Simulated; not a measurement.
Consider this model of hydrogenated amorphous carbon (C$_{60}$H$_{24}$).

```
C5H2
1.0
    9.49972     0.35249     0.21042
    0.35254     9.21508    -0.06032
    0.21213    -0.05990     9.41857
C H
60 24
Cartesian
  6.48443   5.12846   2.06343
  5.47073   6.87164   6.71204
  3.77664   1.53673   7.62661
  0.64534   8.37137   8.07384
  5.66899   5.89866   4.32602
  1.51388   5.68196   7.00083
  3.47410   1.80621   1.68392
  5.51132   6.94951   5.24950
  8.86535   0.44732   7.88926
  1.06258   9.15315   2.49889
  8.96271   5.36768   1.70115
  9.40703   4.50991   6.45370
  5.65887   4.53701   4.75841
  3.01258   1.60601   3.03222
  5.37950   8.44928   2.44676
  2.06880   7.00169   3.08416
  5.09448   8.13988   7.11823
  6.35422   7.42761   2.44748
  2.54033   5.24510   9.18818
  8.65809   1.78815   8.43127
  1.28159   4.34368   6.45437
  2.18777   3.87193   3.13351
  7.23766   3.87579   8.06830
  4.99959   9.05399   6.05236
  2.04680   3.06350   6.33288
  3.39953   3.10085   1.17908
  3.34673   0.50601   3.82341
  2.83077   2.46703   7.25456
  1.89524   6.12811   8.26436
  1.53903   2.36766   5.05513
  2.26883   2.62041   3.73426
  8.15325   2.83257   7.56380
  4.97954   8.56148   8.39870
  9.64529   2.41624   5.27149
  5.20733   8.28609   4.87496
  8.86051   1.93833   4.19841
  9.32470   1.44068   2.86694
  5.93066   5.94752   7.69497
  7.93864   4.95489   2.44057
  4.75512   8.83865   3.63911
  3.90310   0.72911   0.79209
  6.45478   4.69449   7.21217
  5.94782   6.35888   9.13551
  8.90977   1.80817   1.62726
  8.88402   3.17161   6.33777
  5.41545   7.74382   9.45924
  8.37803   9.25671   6.78058
  4.92131   8.70645   1.15920
  2.37611   6.68277   1.78779
  1.11123   7.32553   8.71797
  2.57169   5.42041   1.14161
  6.08388   6.20191   3.01133
  8.96063   2.23071   0.36591
  6.09173   4.07203   5.96168
  4.07580   0.64371   8.78640
  6.26718   5.35020   0.55421
  7.05804   4.14927   9.41003
  1.38697   8.22324   3.43503
  2.77560   4.14656   1.86489
  4.40628   1.17000   6.35968
  8.50526   8.29183   6.29471
  8.82838   5.72998   0.68381
  7.78093   2.04032   4.31607
  9.58050   3.14232   0.28906
  2.70390   4.25464   8.75407
  5.42559   3.77417   4.01493
  6.17671   2.98635   6.01850
  7.01302   7.41423   1.57985
  1.58699   4.62589   3.62916
  7.16451   0.64127   6.56250
  2.31430   7.49917   1.07170
  0.46753   4.96498   1.87450
  0.89357   6.41124   6.47477
  0.45702   7.21034   0.29538
  7.26863   3.50229   0.69332
  2.23285   6.29776   3.89677
  3.83721   3.29366   0.20295
  8.10403   4.57561   3.45216
  4.40903   1.91343   5.56798
  2.82427   0.49220   4.77539
  1.06643   8.35521   4.47029
  8.74193   5.31505   6.76251
  1.39103   8.98512   1.47455
  5.93522   4.20681   2.30323
```

Methods: PBE-D3(BJ), scalar-relativistic without spin-orbit coupling; r2SCAN, scalar-relativistic without spin-orbit coupling; HSE06-D3(BJ), scalar-relativistic without spin-orbit coupling. Neutral PBE cell, which sets geometry, pressure and energy: sampling: a 2×2×2 Γ-centred mesh; Fermi-Dirac width 0.01 eV; collinear spin, started from moments on atoms. In the spin-polarised cell the level spacing at the Fermi energy can part levels of unlike spin. Exact exchange is cut at the faces of this 9 Å cell, which leaves hybrid gaps a finite-size error.

Preparation: random packing, a CHGNet melt and quench, and a DFT relaxation. The hot cell started wider than the set density and was brought back towards it in steps. It is the lowest in DFT energy of 2 quenches. It is a model cell: composition and starting density were chosen by hand, and all elements were melted together. The geometry includes D3(BJ) dispersion. Its density started from a set value of 1.72 and ended at 1.50 g/cm³. The quench (nominally 1600 K/ps over its main leg) was far faster than any real one, so the model tends to hold more defects than a real film. A cell of this size samples the disorder only roughly. Volume and shape were free in the relaxation.

**Question.** Give the pressure, the energy against reference phases and the spacing of the highest filled and lowest empty levels.

**Answer.** 
The pressure on a 2×2×2 Γ-centred mesh is 0.04 GPa. The largest force and stress component on that mesh (the relaxation ran on one k-point at (1/4, 1/4, 1/4)) comes out as 0.16 eV/Å and 0.1 GPa and the energy relative to graphite + CH4 gas (lowest mix at this level among the phases computed, not always the ambient ones) is 0.427 eV/atom. The level spacing at the Fermi energy on a 2×2×2 Γ-centred mesh (PBE) comes out as 0.11 eV. The level spacing at the Fermi energy at the zone centre (PBE) is 0.30 eV. The level spacing at the Fermi energy at the zone centre (r2SCAN) is 0.70 eV and the level spacing at the Fermi energy at the zone centre (HSE06) is 1.06 eV. The distance between the nearest levels spread over more than a fifth of the atoms or a third of the atoms of their main element (six at least) (PBE, zone centre) is 0.30 eV and the net moment is 0.00 μB (unpaired spins of both signs, a broken-symmetry state).

**Question.** At PBE and the zone centre, how localised are the states just below and above the Fermi level (participation number: the atoms over which a state spreads)?

**Answer.** The highest filled state is spread over 25.2 atoms' worth, largest on C18, with weights by element (charge in smoothed Voronoi cells) C 0.91, H 0.09. The lowest empty state is spread over 24.6 atoms' worth, largest on C30, with weights by element (charge in smoothed Voronoi cells) C 0.91, H 0.09.

The PBE spacing is no larger than the bands' dispersion over the mesh, so it is a value of this cell and mesh.

Cut-offs for bonds: C-C 1.72 Å, C-H 1.30 Å, H-H 0.90 Å.

A PBE run started with 1 μB on atoms that lack a bond or may hold spare charge kept moments and lay lower, so the cell was relaxed again with them.
